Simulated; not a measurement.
# (Mo,Ru): Mo7Ru

A 16-atom cell of (Mo,Ru) started in the body-centred cubic structure, site fractions Mo 0.875, Ru 0.125, short-range order 0.00 in the first shell of the mixed sites (0 is random, a negative value favours unlike neighbours), space group C2/m at the end, an ordered arrangement that its symmetry holds.

Calculation: PBE (plane waves to 420 eV, PAW). Scalar-relativistic, without spin–orbit coupling; the runs are not spin-polarised. Its k-point mesh 5×6×5, Fermi–Dirac width 0.05 eV.

The bonds below take in both the first and the second neighbours of the body-centred cubic lattice (8 and 6 per atom), so their averages lie between the two shells. The one Ru–Ru pair is of first neighbours, and long for such a pair. The second shell lies close to the limit of the structure check, so small shifts of atoms can fail it without the lattice ceasing to be body-centred.

```
Item                                                                                                                                                                                                    Value
---------------------------  --------------------------------------------------------------------------------------------------------------------------------------------------------------------------------
volume per atom                                                                                                                                                                                      15.59 Å³
Mo–Mo bonds                                                                                                                                                      2.906 Å on average, from 2.671 to 3.249 (85)
Mo–Ru bonds                                                                                                                                                      2.910 Å on average, from 2.667 to 3.193 (26)
Ru–Ru bonds                                                                                                                                                       2.897 Å on average, from 2.897 to 2.897 (1)
check of the structure type  not passed: over a tenth of the atoms count other neighbours than the ideal type within 1.2 times their shortest bond (scaled by covalent radii), so no mixing enthalpy is given
```

```
CELL_PARAMETERS angstrom
      1.58182    -4.72200    -4.71685
      4.71310     1.56697     4.71310
     -4.71685    -4.72200     1.58182
ATOMIC_POSITIONS crystal
  Mo 0.87600 0.24865 0.87600
  Mo 0.94153 0.12500 0.43347
  Mo 0.43347 0.12500 0.94153
  Mo 0.49900 0.00135 0.49900
  Mo 0.75231 0.49777 0.75231
  Mo 0.81203 0.38045 0.31165
  Mo 0.31165 0.38045 0.81203
  Mo 0.38081 0.25326 0.38081
  Mo 0.62269 0.75223 0.62269
  Mo 0.68750 0.62500 0.18750
  Mo 0.99419 0.99674 0.99419
  Mo 0.18750 0.62500 0.68750
  Ru 0.24698 0.48202 0.24698
  Mo 0.56297 0.86955 0.06335
  Mo 0.06335 0.86955 0.56297
  Ru 0.12802 0.76798 0.12802
```
